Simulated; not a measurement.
Related cells compared by their band gap.

Cell A: SiB6 (R-3m), 14 atoms in the cell; this is a structure built by hand that this text hasn't matched to a measured one, k-point mesh 8×8×8 on the run's own vectors.
```xyz
14
Lattice="3.0509 1.7614 4.0369 -3.0509 1.7614 4.0369 0.0000 -3.5229 4.0369" Properties=species:S:1:pos:R:3 pbc="T T T"
B     -1.6736    -0.9662     7.7490
B      1.6736     0.9662     4.3618
B      0.0000     1.9325     7.7490
B      0.0000    -1.9325     4.3618
B      1.6736    -0.9662     7.7490
B     -1.6736     0.9662     4.3618
B     -0.9569    -0.5525    10.6776
B      0.9569     0.5525     1.4332
B      0.0000     1.1050    10.6776
B      0.0000    -1.1050     1.4332
B      0.9569    -0.5525    10.6776
B     -0.9569     0.5525     1.4332
Si     0.0000     0.0000     7.2265
Si     0.0000     0.0000     4.8843
```

Cell B: Si(B6C)2 (R-3m), 15 atoms in the cell; this is a structure built by hand that this text hasn't matched to a measured one, k-point mesh 8×8×8 on the run's own vectors.
```
B12C2Si
1.0
    2.82351     1.63016     4.22198
   -2.82351     1.63016     4.22198
    0.00000    -3.26031     4.22198
B C Si
12 2 1
Direct
  0.19045   0.68376   0.19045
  0.80955   0.31624   0.80955
  0.68376   0.19045   0.19045
  0.31624   0.80955   0.80955
  0.19045   0.19045   0.68376
  0.80955   0.80955   0.31624
  0.00616   0.32729   0.00616
  0.99384   0.67271   0.99384
  0.32729   0.00616   0.00616
  0.67271   0.99384   0.99384
  0.00616   0.00616   0.32729
  0.99384   0.99384   0.67271
  0.36454   0.36454   0.36454
  0.63546   0.63546   0.63546
  0.50000   0.50000   0.50000
```

Computed with an electronic-structure code (plane waves, PAW), the program's default PAW set, cutoff 420 eV, 500 eV for r2SCAN. The structures are at rest with PBE; other levels are single points on them. Neutral cells; Fermi-Dirac smearing of at most 0.05 eV in the solids, energies taken to zero width. The lattices are those relaxed with PBE, so at other levels the solids can be strained, which adds to the spread. The structures are the rest points that the relaxations reached, not proven lowest. A dispersion term ran beside these levels; it doesn't touch the electrons. Gaps are highest filled to lowest empty Kohn-Sham level on the run's k-point mesh, states of defects and surfaces included; edges off the mesh make the true gap smaller, and under 0.08 eV counts as none.

**Question.** Predict the band gap (eV) of each cell with PBE.

**Answer.** 
```json
[
 {"system": "A", "PBE": "none"},
 {"system": "B", "PBE": "1.66 (indirect)"}
]
```

With PBE the value of B exceeds that of A by 1.66 eV.

**Question.** Does the picture change with the functional?

**Answer.** 
```json
[
 {"cell": "A", "r2SCAN": "none"},
 {"cell": "B", "r2SCAN": "1.84 (indirect)"}
]
```

With r2SCAN the value of B exceeds that of A by 1.84 eV.

The program is a code for electronic structure.
